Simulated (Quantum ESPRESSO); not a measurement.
Input and output of a self-consistent single point for InBi (F-43m, 2 atoms in the cell) (Quantum ESPRESSO)

Computed with LDA (PW92), PseudoDojo standard norm-conserving (LDA) pseudopotentials (plane waves; Quantum ESPRESSO).

This input was run:

```fortran
&CONTROL
   calculation = 'scf'
   prefix = 'inbi'
   outdir = './tmp'
   pseudo_dir = './'
   tprnfor = .true.
   tstress = .true.
/
&SYSTEM
   ibrav = 2
   celldm(1) = 12.8262930832
   nat = 2
   ntyp = 2
   ecutwfc = 70
   occupations = 'smearing'
   smearing = 'gaussian'
   degauss = 0.0073499
/
&ELECTRONS
   conv_thr = 1.0d-10
   mixing_beta = 0.3
/
ATOMIC_SPECIES
In   114.8180  In.upf
Bi   208.9804  Bi.upf
ATOMIC_POSITIONS {crystal}
In    0.0000000000    0.0000000000    0.0000000000
Bi    0.2500000000    0.2500000000    0.2500000000
K_POINTS {automatic}
6 6 6  0 0 0
```

Log, with long lists cut:

```
     G-vector sticks info
     --------------------
     sticks:   dense  smooth     PW     G-vecs:    dense   smooth      PW
     Sum        1585    1585    451                41655    41655    6375

     bravais-lattice index     =            2
     lattice parameter (alat)  =      12.8263  a.u.
     unit-cell volume          =     527.5255 (a.u.)^3
     number of atoms/cell      =            2
     number of atomic types    =            2
     number of electrons       =        28.00
     number of Kohn-Sham states=           18
     kinetic-energy cutoff     =      70.0000  Ry
     charge density cutoff     =     280.0000  Ry
     scf convergence threshold =      1.0E-10
     mixing beta               =       0.3000
     number of iterations used =            8  plain     mixing
     Exchange-correlation= SLA  PW   NOGX NOGC
                           (   1   4   0   0   0   0   0)

     crystal axes: (cart. coord. in units of alat)
               a(1) = (  -0.500000   0.000000   0.500000 )
               a(2) = (   0.000000   0.500000   0.500000 )
               a(3) = (  -0.500000   0.500000   0.000000 )

     reciprocal axes: (cart. coord. in units 2 pi/alat)
               b(1) = ( -1.000000 -1.000000  1.000000 )
               b(2) = (  1.000000  1.000000  1.000000 )
               b(3) = ( -1.000000  1.000000 -1.000000 )

     ./In.upf
     Pseudo is Norm-conserving + core correction, Zval = 13.0
     Using radial grid of 1894 points,  6 beta functions with:

     ./Bi.upf
     Pseudo is Norm-conserving + core correction, Zval = 15.0
     Using radial grid of 1456 points,  8 beta functions with:

     atomic species   valence    mass     pseudopotential
     In               13.00   114.81800     In( 1.00)
     Bi               15.00   208.98040     Bi( 1.00)

     24 Sym. Ops. (no inversion) found

   Cartesian axes

     site n.     atom                  positions (alat units)
         1        In     tau(   1) = (   0.0000000   0.0000000   0.0000000  )
         2        Bi     tau(   2) = (  -0.2500000   0.2500000   0.2500000  )

     number of k points=    16  Gaussian smearing, width (Ry)=  0.0073
                       cart. coord. in units 2pi/alat
        k(    1) = (   0.0000000   0.0000000   0.0000000), wk =   0.0092593
        k(    2) = (  -0.1666667   0.1666667  -0.1666667), wk =   0.0740741
        k(    3) = (  -0.3333333   0.3333333  -0.3333333), wk =   0.0740741
   [... 13 lines left out ...]

     Dense  grid:    41655 G-vectors     FFT dimensions: (  50,  50,  50)

     Initial potential from superposition of free atoms

     starting charge      27.9964, renormalised to      28.0000

     Self-consistent Calculation

     iteration #  1     ecut=    70.00 Ry     beta= 0.30
     Davidson diagonalization with overlap
     ethr =  1.00E-02,  avg # of iterations =  3.6

     Threshold (ethr) on eigenvalues was too large:
     Diagonalizing with lowered threshold

     Davidson diagonalization with overlap
     ethr =  7.36E-05,  avg # of iterations =  4.6

     total energy              =    -295.83625743 Ry
     estimated scf accuracy    <       0.02317167 Ry

     iteration #  2     ecut=    70.00 Ry     beta= 0.30
     Davidson diagonalization with overlap
     ethr =  8.28E-05,  avg # of iterations =  1.0

     total energy              =    -295.83494889 Ry
     estimated scf accuracy    <       0.00728108 Ry

     iteration #  3     ecut=    70.00 Ry     beta= 0.30
     Davidson diagonalization with overlap
     ethr =  2.60E-05,  avg # of iterations =  1.9

     total energy              =    -295.83536148 Ry
     estimated scf accuracy    <       0.00081896 Ry

   [... 5 blocks of this kind left out ...]

     iteration #  9     ecut=    70.00 Ry     beta= 0.30
     Davidson diagonalization with overlap
     ethr =  5.20E-11,  avg # of iterations =  2.0

     total energy              =    -295.83543422 Ry
     estimated scf accuracy    <          2.6E-09 Ry

     iteration # 10     ecut=    70.00 Ry     beta= 0.30
     Davidson diagonalization with overlap
     ethr =  9.22E-12,  avg # of iterations =  2.0

     End of self-consistent calculation

          k = 0.0000 0.0000 0.0000 (  5161 PWs)   bands (ev):

   -15.7268 -15.7268 -15.7268 -15.7007 -15.7007  -7.8800  -7.8800  -7.8800
    -7.8208  -7.8208  -4.8895   4.5677   6.6975   6.6975   6.6975   9.5063
     9.5063   9.5063

          k =-0.1667 0.1667-0.1667 (  5183 PWs)   bands (ev):

   -15.7267 -15.7262 -15.7262 -15.7003 -15.7003  -7.8966  -7.8761  -7.8761
    -7.8215  -7.8215  -4.7094   3.4273   6.3936   6.3936   6.8843   9.9163
     9.9163   9.9439

   [... 14 blocks of this kind left out ...]

     the Fermi energy is     6.4765 ev

!    total energy              =    -295.83543422 Ry
     estimated scf accuracy    <          4.0E-11 Ry
     smearing contrib. (-TS)   =      -0.00026254 Ry
     internal energy E=F+TS    =    -295.83517168 Ry

     The total energy is F=E-TS. E is the sum of the following terms:
     one-electron contribution =    -129.64836647 Ry
     hartree contribution      =      80.72891539 Ry
     xc contribution           =     -81.69333938 Ry
     ewald contribution        =    -165.22238123 Ry

     convergence has been achieved in  10 iterations

     Forces acting on atoms (cartesian axes, Ry/au):

     atom    1 type  1   force =     0.00000000    0.00000000   -0.00000000
     atom    2 type  2   force =    -0.00000000   -0.00000000    0.00000000

     Total force =     0.000000     Total SCF correction =     0.000000

          total   stress  (Ry/bohr**3)                   (kbar)     P=      -21.36
  -0.00014521   0.00000000  -0.00000000          -21.36        0.00       -0.00
   0.00000000  -0.00014521  -0.00000000            0.00      -21.36       -0.00
  -0.00000000  -0.00000000  -0.00014521           -0.00       -0.00      -21.36

   JOB DONE.
```

The run converged in 10 iterations. It leaves out spin–orbit coupling, which is strong in Bi and would split the threefold p levels at Γ.

This zincblende cell is hypothetical: real InBi is tetragonal at ambient conditions. The starting cell comes from a database of computed structures, without a prior relaxation at this level. Its lattice was rescaled by up to half a per cent.

Cost on one core of a shared machine: roughly 30 s.
